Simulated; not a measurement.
An input for (AlN)6/(GaN)6 zinc blende (001) superlattice on AlN +2.0% (AlN and GaN held in this type, which need not be the stable form):

Input:
```yaml
crystal:
  lattice:
    - [3.175736005, 0.0, 0.0]
    - [0.0, 3.175736005, 0.0]
    - [0.0, 0.0, 26.733433812]
  atoms:
    - { symbol: Al, position: [0.0, 0.0, 0.001120563] }
    - { symbol: N, position: [0.5, 0.0, 0.041314003] }
    - { symbol: Al, position: [0.5, 0.5, 0.08158768] }
    - { symbol: N, position: [0.0, 0.5, 0.121854155] }
    - { symbol: Al, position: [0.0, 0.0, 0.162119243] }
    - { symbol: N, position: [0.5, 0.0, 0.202385492] }
    - { symbol: Al, position: [0.5, 0.5, 0.242651741] }
    - { symbol: N, position: [0.0, 0.5, 0.282916829] }
    - { symbol: Al, position: [0.0, 0.0, 0.323183303] }
    - { symbol: N, position: [0.5, 0.0, 0.363456981] }
    - { symbol: Al, position: [0.5, 0.5, 0.40365042] }
    - { symbol: N, position: [0.0, 0.5, 0.443394868] }
    - { symbol: Ga, position: [0.0, 0.0, 0.486905208] }
    - { symbol: N, position: [0.5, 0.0, 0.530057745] }
    - { symbol: Ga, position: [0.5, 0.5, 0.573126657] }
    - { symbol: N, position: [0.0, 0.5, 0.616210421] }
    - { symbol: Ga, position: [0.0, 0.0, 0.659298333] }
    - { symbol: N, position: [0.5, 0.0, 0.702385492] }
    - { symbol: Ga, position: [0.5, 0.5, 0.74547265] }
    - { symbol: N, position: [0.0, 0.5, 0.788560563] }
    - { symbol: Ga, position: [0.0, 0.0, 0.831644326] }
    - { symbol: N, position: [0.5, 0.0, 0.874713238] }
    - { symbol: Ga, position: [0.5, 0.5, 0.917865775] }
    - { symbol: N, position: [0.0, 0.5, 0.961376116] }
basis:
  ecutwfc: 500
  ecutrho_ratio: 4
  xc_grid: 4
kpoints:
  mp_grid: { grid: [8, 8, 1] }
hamiltonian:
  xc: r2scan
  dispersion: none
  pseudopotentials: { kind: paw }
scf:
  n_extra_bands: 14
  occupations: { method: fermi_dirac, width: 0.01 }
  convergence: { dr2_threshold: 0.000000001 }
output:
  eigenstates:
    kpoints:
      - [0, 0, 0]
      - [0, 0, 0.5]
      - [0.5, 0.5, 0]
      - [0.5, 0, 0]
      - [0, 0.5, 0]
    e_range: [-4, 6]
    localisation: true
  eigenvalues: true
```

Computed with r2SCAN (plane waves to 500 eV, PAW). Scalar-relativistic, without spin–orbit coupling. Its k-point mesh 8×8×1, Fermi–Dirac width 0.01 eV.

What does the end of the output print (band table and long remarks left out, numbers rounded to eight decimals)?


```
SCF converged after 11 iterations
Free energy (F): -30628.618344 eV
Harris-Foulkes:  -30628.618344 eV  (|F-HF|=1.82e-11)
Internal energy: -30628.618344 eV  (E = F + TS)
E sigma→0 (E₀):  -30628.618344 eV
Fermi energy:    9.319000 eV
--- Per-component energies (eV) ---
  E_band       = -125.431260
  E_kinetic    = 2429.016409
  E_local      = -43845.601541  (includes V_loc(G=0)·N_el)
  E_nonlocal   = 3181.455637
  E_hartree    = 21223.617943
  E_xc         = -1318.209234
  E_vxc        = -1569.321735  (∫ρ·V_xc dr)
  E_paw        = -16436.861230  (= ΣΔE_a)
  E_vpaw       = -2853.528517  (= ΣTr[D̂ρ^β])
  E_aug_tail   = -0.000037  (compensation charges beyond the density's cutoff)
  E_vtau       = 85.312643  (kinetic-family band-sum trace: ∫τ·v_τ [+ j·A + Jᵃ·Aᵃ] dr)
  E_ewald      = 4142.597551
  E_core_change = -4.633842  (= ΣΔE_core)
  E_smearing   = 0.000000  (= −TS)
  E_closure    = 0.000000  (closes the sum)
  Σ components = -30628.618344   (vs F -30628.618344, Δ=0.00e0)
```

Cost: roughly 100 core-seconds.
